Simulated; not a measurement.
**InCuS2 with two functionals**

Take InCuS$_{2}$ in the chalcopyrite structure (space group I-42d, No. 122; a = 5.577 Å, c = 11.235 Å) as the base.

(Cell as relaxed with PBE.)

Levels (PAW, earlier PAW set): PBE (420 eV, no spin-orbit coupling); r2SCAN (500 eV, no spin-orbit coupling).

Each level relaxes its own structure.

```
quantity                  PBE    r2SCAN
-------------------  --------  --------
volume per atom      21.84 Å³  21.22 Å³
lattice parameter a   5.577 Å   5.523 Å
lattice parameter c  11.235 Å  11.131 Å
band gap                 zero   0.36 eV
```

PBE's volume per atom lies 0.62 Å³ above r2SCAN's (2.9 %); PBE's lattice parameter a lies 0.0545 Å above r2SCAN's (1.0 %); PBE's lattice parameter c lies 0.104 Å above r2SCAN's (0.9 %); they disagree on the band gap. Neither level is exact; r2SCAN is the comparison here, not a measurement.

Whether these cells are dynamically stable was not tested. The final runs are not spin-polarised. Gaps under 0.05 eV, about the width of the smearing, are given as zero. A zero or small gap of InCuS2 can be the functional's error rather than a property of the material.
